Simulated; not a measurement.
# Defect calculation: C on the S site + 1 H in monolayer 1H MoS2

All values below come from PBE, PAW (plane waves to 420 eV). Set-up: 48-site cell; 3×3×1 Γ-centred k-points; start: the S site; H antibonding at the dopant; energies good to tenths of an eV.

Neighbours after relaxation, in Å: of the C atom: H 1.09, Mo 2.12, Mo 2.12, Mo 2.12, S 2.76; of the H atom: C 1.09, Mo 2.86, Mo 2.86, Mo 2.87.

The name describes the start; the neighbours show where the atoms ended.

```tsv
charge	moment (μB)	largest move off a lattice site (Å)
0†	fractional	0.50
```

† Not settled in this cell: fractional moment, a level filled in part. Only the neutral state was run, so there is no charge-transition level.

Starting moments that weren't kept: charge 0 began with 1 μB and ended with 0.2.

No other site or start that was run ended lower by more than 0.1 eV.
